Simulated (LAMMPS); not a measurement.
Atomistic model of a symmetric tilt boundary about [1-10] in Al (fcc), boundary plane (552) of one grain on (-5-52) of the other.

All values are model results, not measurements: classical force field (static), pair style eam/fs, file AlFe_mm.eam.fs, run in LAMMPS.

Starting crystal:

Al has the cubic space group Fm-3m (No. 225), the fcc (Cu type) structure, Pearson symbol cF4. Lattice parameters: a = b = c = 4.033 Å, α = β = γ = 90.00°. Al on 4a is coordinated by 12 Al at 2.852 Å (cuboctahedral). (Neighbours: up to the widest gap in distance over summed covalent radii, below 1.35, at either atom.)

Task: Predict the excess volume, the disorientation (full cubic symmetry), the share of sites within 7 Å that bind Fe by over 0.05 eV.

Result: excess volume: 0.35 Å; disorientation (full cubic symmetry): 31.59 °; share of sites within 7 Å that bind Fe by over 0.05 eV: 13 %.

Caution: the potential EAM-type AlFe_mm.eam.fs is made for dilute Fe in Al. Caution: the lowest energy was reached by 1 of 31 starts, so a lower structure may have been missed.
